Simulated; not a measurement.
A 217-atom cell of N interstitial started as a split pair with Si in silicon, charge +1, off equilibrium (a step of a relaxation). Calculation: PBE, PAW (plane waves to 420 eV). Γ-point k-points, no spin polarisation. The relaxation began from the geometry relaxed at the charge before, with small random moves. Other starts of this defect can end lower.

```
217
Lattice="16.410 0.000 0.000 0.000 16.410 0.000 0.000 0.000 16.410" Properties=species:S:1:pos:R:3 pbc="T T T"
Si     0.020     2.485     2.495
Si     1.662     1.198     1.215
Si     1.345     4.000     4.002
Si     2.850    -0.019     2.765
Si     2.822     2.771    -0.014
Si     4.141     1.373     4.121
Si     4.138     4.123     1.367
Si    -0.004    -0.002     5.457
Si     0.003     2.735     8.196
Si     1.361     1.368     6.829
Si     1.363     4.104     9.566
Si     2.729    -0.001     8.199
Si     2.718     2.724     5.445
Si     4.090     1.364     9.575
Si     4.079     4.103     6.824
Si    -0.004     0.001    10.946
Si     0.002     2.693    13.671
Si     1.369     1.359    12.314
Si     1.369     4.092    15.040
Si     2.832     0.028    13.609
Si     2.726     2.733    10.942
Si     4.188     1.397    15.004
Si     4.104     4.110    12.298
Si     0.000     5.464    -0.005
Si    -0.002     8.195     2.737
Si     1.363     6.829     1.368
Si     1.360     9.567     4.098
Si     2.720     5.451     2.729
Si     2.729     8.203     0.004
Si     4.083     6.821     4.095
Si     4.096     9.569     1.365
Si     0.017     5.418     5.419
Si     0.006     8.205     8.202
Si     1.359     6.811     6.814
Si     1.357     9.592     9.600
Si     2.731     5.466     8.198
Si     2.727     8.199     5.464
Si     4.088     6.842     9.566
Si     4.098     9.566     6.843
Si    -0.005     5.464    10.939
Si    -0.006     8.210    13.676
Si     1.361     6.841    12.308
Si     1.367     9.581    15.046
Si     2.726     5.466    13.666
Si     2.724     8.208    10.941
Si     4.091     6.834    15.045
Si     4.082     9.580    12.310
Si    -0.002    10.945     0.001
Si     0.028    13.695     2.728
Si     1.369    12.318     1.368
Si     1.369    15.047     4.099
Si     2.732    10.946     2.737
Si     2.789    13.645     0.056
Si     4.111    12.299     4.105
Si     4.179    15.001     1.399
Si    -0.005    10.941     5.474
Si     0.002    13.677     8.211
Si     1.368    12.306     6.838
Si     1.362    15.050     9.580
Si     2.732    10.937     8.207
Si     2.731    13.664     5.465
Si     4.088    12.303     9.586
Si     4.094    15.036     6.840
Si     0.007    10.990    10.992
Si     0.028    13.818    13.830
Si     1.357    12.401    12.403
Si     1.553    15.209    15.213
Si     2.724    10.960    13.688
Si     2.724    13.689    10.956
Si     4.137    12.285    15.037
Si     4.133    15.040    12.283
Si     5.491     0.002    -0.005
Si     5.479     2.737     2.737
Si     6.853     1.368     1.372
Si     6.835     4.111     4.112
Si     8.201     0.001     2.743
Si     8.200     2.743     0.000
Si     9.562     1.364     4.116
Si     9.559     4.111     1.373
Si     5.478    -0.007     5.486
Si     5.454     2.733     8.201
Si     6.838     1.368     6.841
Si     6.824     4.110     9.556
Si     8.192     0.005     8.208
Si     8.200     2.732     5.476
Si     9.574     1.372     9.539
Si     9.578     4.098     6.838
Si     5.481     0.005    10.922
Si     5.525     2.765    13.644
Si     6.865     1.376    12.282
Si     6.853     4.126    15.032
Si     8.203    -0.005    13.663
Si     8.214     2.740    10.913
Si     9.557     1.374    15.040
Si     9.563     4.115    12.286
Si     5.480     5.481    -0.010
Si     5.451     8.191     2.736
Si     6.830     6.844     1.371
Si     6.824     9.560     4.110
Si     8.198     5.474     2.733
Si     8.196     8.205    -0.001
Si     9.582     6.833     4.098
Si     9.576     9.544     1.373
Si     5.463     5.468     5.472
Si     5.465     8.203     8.207
Si     6.830     6.833     6.838
Si     6.832     9.577     9.570
Si     8.204     5.463     8.198
Si     8.204     8.193     5.467
Si     9.573     6.838     9.564
Si     9.570     9.570     6.843
Si     5.459     5.479    10.931
Si     5.450     8.207    13.673
Si     6.825     6.843    12.304
Si     6.836     9.565    15.042
Si     8.214     5.494    13.662
Si     8.207     8.203    10.940
Si     9.566     6.867    15.034
Si     9.579     9.577    12.304
Si     5.483    10.924     0.004
Si     5.516    13.643     2.761
Si     6.860    12.284     1.369
Si     6.862    15.037     4.124
Si     8.214    10.906     2.742
Si     8.201    13.668    -0.003
Si     9.560    12.281     4.120
Si     9.555    15.037     1.373
Si     5.460    10.931     5.481
Si     5.459    13.670     8.213
Si     6.827    12.297     6.850
Si     6.830    15.039     9.562
Si     8.205    10.933     8.210
Si     8.212    13.668     5.497
Si     9.577    12.308     9.570
Si     9.566    15.039     6.872
Si     5.463    10.937    10.945
Si     5.485    13.668    13.675
Si     6.841    12.305    12.306
Si     6.841    15.038    15.038
Si     8.195    10.932    13.677
Si     8.196    13.676    10.934
Si     9.561    12.299    15.038
Si     9.566    15.041    12.292
Si    10.909    -0.005     0.002
Si    10.924     2.736     2.738
Si    12.270     1.372     1.369
Si    12.312     4.090     4.097
Si    13.587    -0.037     2.794
Si    13.579     2.808     0.011
Si    15.053     1.327     4.043
Si    15.053     4.048     1.327
Si    10.898     0.003     5.508
Si    10.959     2.740     8.187
Si    12.324     1.359     6.819
Si    12.310     4.108     9.567
Si    13.680     0.004     8.203
Si    13.706     2.718     5.436
Si    15.047     1.373     9.575
Si    15.043     4.095     6.816
Si    10.909    -0.002    10.909
Si    10.908     2.753    13.653
Si    12.250     1.378    12.271
Si    12.227     4.162    15.020
Si    13.560    -0.015    13.591
Si    13.673     2.731    10.940
Si    14.803     1.499    14.938
Si    15.036     4.100    12.308
Si    10.904     5.512     0.001
Si    10.954     8.191     2.739
Si    12.323     6.816     1.363
Si    12.318     9.561     4.109
Si    13.701     5.427     2.716
Si    13.683     8.207     0.003
Si    15.045     6.820     4.095
Si    15.043     9.568     1.370
Si    10.950     5.461     5.467
Si    10.940     8.198     8.206
Si    12.306     6.837     6.830
Si    12.306     9.567     9.573
Si    13.688     5.465     8.189
Si    13.683     8.193     5.462
Si    15.045     6.842     9.571
Si    15.040     9.570     6.835
Si    10.941     5.476    10.933
Si    10.951     8.220    13.669
Si    12.310     6.845    12.297
Si    12.317     9.582    15.047
Si    13.668     5.472    13.677
Si    13.684     8.210    10.938
Si    15.043     6.831    15.035
Si    15.050     9.590    12.316
Si    10.911    10.910    -0.005
Si    10.910    13.657     2.754
Si    12.250    12.267     1.378
Si    12.231    15.023     4.154
Si    13.675    10.937     2.733
Si    13.560    13.615    -0.038
Si    15.036    12.309     4.102
Si    14.814    14.909     1.486
Si    10.946    10.934     5.482
Si    10.957    13.676     8.220
Si    12.311    12.299     6.842
Si    12.317    15.042     9.584
Si    13.683    10.933     8.214
Si    13.664    13.677     5.478
Si    15.041    12.315     9.590
Si    15.047    15.041     6.838
Si    10.946    10.941    10.937
Si    10.915    13.661    13.663
Si    12.316    12.310    12.309
Si    12.264    15.040    15.043
Si    13.693    10.962    13.682
Si    13.689    13.683    10.969
Si    15.057    12.351    15.069
Si    15.058    15.063    12.351
Si    -0.634     0.220     0.259
N      1.038    -0.006     0.029
```

Which atoms (counted from 1) feel the largest forces, and how much energy is released by the end of this relaxation?


```tsv
atom	Fx	Fy	Fz	size (eV/Å)
Si216	-0.73	-0.01	-0.44	0.85
Si4	-0.13	-0.50	0.40	0.65
Si20	-0.33	0.08	0.56	0.65
```
Relaxation lowers the energy by 0.25 eV.
